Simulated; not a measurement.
A self-consistent single point of Ti3Si (Fm-3m, 4 atoms in the cell) with the unnamed code.

Method of the run: PBEsol, PAW files made with PBE (plane waves; the unnamed code).

The change in words: lattice scaled by 0.98. Reference geometry:
```
CELL_PARAMETERS angstrom
      0.00000     3.21353     3.21353
      3.21353     0.00000     3.21353
      3.21353     3.21353     0.00000
ATOMIC_POSITIONS crystal
  Ti 0.75000 0.75000 0.75000
  Ti 0.25000 0.25000 0.25000
  Ti 0.00000 0.00000 0.00000
  Si 0.50000 0.50000 0.50000
```
Moments meant for the start (each program seeds them in its own way; μB, in the order of the atoms Ti Ti Ti Si): 0.0 0.0 1.0 0.0.

Reference input (self-consistent single point, DFT, PBEsol, plane waves, PAW files made with PBE): basis.ecutwfc = 420 eV; kpoints.mp_grid.grid = 7 7 7; hamiltonian.xc = pbesol; hamiltonian.pseudopotentials = {kind: paw} (the program's default PAW files); magnetization.spin_polarized = true; scf.occupations.method = fermi_dirac; scf.occupations.width = 0.05 eV. This run's input differs from it in these lines:

```diff
@@ -2,5 +2,5 @@
   lattice:
-    - [0.00000000, 3.21353100, 3.21353100]
-    - [3.21353100, 0.00000000, 3.21353100]
-    - [3.21353100, 3.21353100, 0.00000000]
+    - [0.00000000, 3.14926000, 3.14926000]
+    - [3.14926000, 0.00000000, 3.14926000]
+    - [3.14926000, 3.14926000, 0.00000000]
   atoms:
```

The program printed (abridged):

```
SCF iter   1: F=—  HF=-8044.737476 eV  |F-HF|=—  |Δ(HF+E_count)|=         —  Δρ=3.41e-2 (↑3.41e-2 ↓2.47e-2)  dr2=1.49e0  dr2_m=1.34e-1  M=0.638 μB ∫|m|=0.681 μB  β_m=0.30  ethr=3.10e-3  ⟨swp⟩=5.9  Hψ=3879  notcnv=0
Mixer restart at iter 1: flushing history
all-band conjugate gradients solve this SCF's bands
preconditioner: auto → Kerker (q_TF=auto, 2.533 Å⁻¹)
spin=Collinear: Kerker preconditioning applied to the charge; magnetization (m = ρ↑ − ρ↓) channel mixes plain (no charge-response kernel on spin).
   [... lines left out ...]
SCF iter  11: F=—  HF=-8044.658730 eV  |F-HF|=—  |Δ(HF+E_count)|=   9.96e-9  Δρ=2.04e-6 (↑1.55e-6 ↓2.04e-6)  dr2=3.96e-9  dr2_m=1.13e-9  M=1.413 μB ∫|m|=1.469 μB  β_m=1.00  ethr=6.77e-10  ⟨swp⟩=2.0  Hψ=1259  notcnv=0
SCF iter  12: F=-8044.658730 eV  HF=-8044.658730 eV  |F-HF|=5.50e-9  |Δ(HF+E_count)|=  1.98e-10  Δρ=1.45e-6 (↑9.31e-7 ↓1.45e-6)  dr2=5.88e-9  dr2_m=6.30e-11  M=1.413 μB ∫|m|=1.469 μB  ethr=9.90e-12  ⟨swp⟩=1.1  Hψ=2811  notcnv=0
SCF 1 converged in 12 iterations: F = -8044.658730 eV  dr2 = 5.88e-9
Magnetization: 1.4134 μB (20.7067 up, 19.2933 down)
Absolute magnetization: 1.4727 μB (∫|ρ↑−ρ↓|, with the PAW one-centre terms)
Spin contamination: 0.0351 ħ² per cell (⟨S²⟩ above its minimum at these occupations)
Per-site moments (μB) at R_I (Å): [(0.18429383107884106, 1.1250274047878999), (0.18429383107884106, 1.1250274047878999), (0.7240391031271379, 1.1250274047878999), (-0.02159586702374288, 1.1250274047878999)]
Free energy (F): -8044.658730 eV
Internal energy: -8044.623411 eV  (E = F + TS)
E sigma→0 (E₀):  -8044.641071 eV
Entropy (-TS):   -0.035320 eV (-8.830 meV/atom)
Fermi energy:    13.451179 eV
--- Forces (eV/Å), atoms counted from 1 ---
  atom   1  Ti     0.00000000     0.00000000     0.00000000
   [... zero for the other atoms too ...]
--- Stress (GPa, compression-positive) ---
       -5.230359       0.000000      -0.000000
       -0.000000      -5.230359       0.000000
       -0.000000      -0.000000      -5.230359
  P = ⅓ Tr σ = -5.2304 GPa (-52.304 kbar)
  The stress holds the Pulay correction. Without it, at fixed plane waves, as pw.x and ABINIT print it: P = -5.2633 GPa
```

The run converged in 12 iterations. Against the reference run the free energy goes down by 52.4 meV/atom, the pressure goes from -11.63 to -5.23 GPa and the size of the net moment moves little (0.38 to 0.35 μB/atom).

The starting cell comes from a database of computed structures (which also holds hypothetical and non-ambient phases and stackings), without a prior relaxation at this level. Its lattice was rescaled by a random factor within 2.5 % of one. For this run, on top of that: lattice scaled by 0.98. Only one of the three Ti atoms was given a starting moment; all three ended with parallel moments, and no antiparallel order was tried. This cubic cell is a hypothetical form of Ti3Si, whose known phase is tetragonal. With a pressure of about -5 GPa the cell is away from its equilibrium volume at this level. The unnamed code's pressure includes its estimate of the finite-basis (Pulay) stress.

Keys are those of the unnamed code.
